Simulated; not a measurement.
# BeO: pressure series

Base system: BeO in the wurtzite structure (space group P6_3mc, No. 186; a = 2.712 Å, c = 4.404 Å).

Cell and atoms are relaxed at each pressure.

Levels (PAW, earlier PAW set): PBE (420 eV, no spin-orbit coupling); r2SCAN (500 eV, no SOC).

The base cell above is that of PBE; each level relaxes its own structures.

```json
[
 {"case": "pressure −2 GPa", "shift of the gap caused by the change, PBE": "-0.10 eV", "shift of the gap caused by the change, r2SCAN": "-0.10 eV"},
 {"case": "pressure −1 GPa", "shift of the gap caused by the change, PBE": "-0.05 eV", "shift of the gap caused by the change, r2SCAN": "-0.05 eV"},
 {"case": "pressure 0.3 GPa", "shift of the gap caused by the change, PBE": "+0.01 eV", "shift of the gap caused by the change, r2SCAN": "+0.01 eV"},
 {"case": "pressure 0.7 GPa", "shift of the gap caused by the change, PBE": "+0.03 eV", "shift of the gap caused by the change, r2SCAN": "+0.03 eV"},
 {"case": "pressure 1.5 GPa", "shift of the gap caused by the change, PBE": "+0.07 eV", "shift of the gap caused by the change, r2SCAN": "+0.07 eV"},
 {"case": "pressure 3 GPa", "shift of the gap caused by the change, PBE": "+0.14 eV", "shift of the gap caused by the change, r2SCAN": "+0.14 eV"},
 {"case": "pressure 5 GPa", "shift of the gap caused by the change, PBE": "+0.24 eV", "shift of the gap caused by the change, r2SCAN": "+0.24 eV"},
 {"case": "pressure 7.5 GPa", "shift of the gap caused by the change, PBE": "+0.35 eV", "shift of the gap caused by the change, r2SCAN": "+0.35 eV"},
 {"case": "pressure 10 GPa", "shift of the gap caused by the change, PBE": "+0.46 eV", "shift of the gap caused by the change, r2SCAN": "+0.46 eV"}
]
```

The two levels give the same shifts of the gap to within 0.01 eV; this says nothing of the gaps themselves. They put the cases in the same order.

Load acts through the strain it causes; cell and atoms are relaxed under it. Whether these cells are dynamically stable was not tested. No other phases were tried under pressure.
